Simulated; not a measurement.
The (22-41) surface of TiB2 in its 1x1 cell (cut with top plane Ti, bottom plane 2 B), outermost plane spacing 0.37 Å in the ideal cut

All values below come from PBE (plane waves to 420 eV, PAW).

Slab: 45 atoms, B30Ti15, 10.7 Å thick at the start; k 8x6x1, smearing 0.1 eV, dipole-corrected; all atoms relaxed; held to the part of the start's symmetry that mesh and held atoms allow; no spin, no spin-orbit, no U.

```
Item                                                    Value
-----------------------------  ------------------------------
work function of the top face                         3.83 eV
energy released by relaxation                         0.82 eV
cost                           around 17 core-minutes (rough)
```
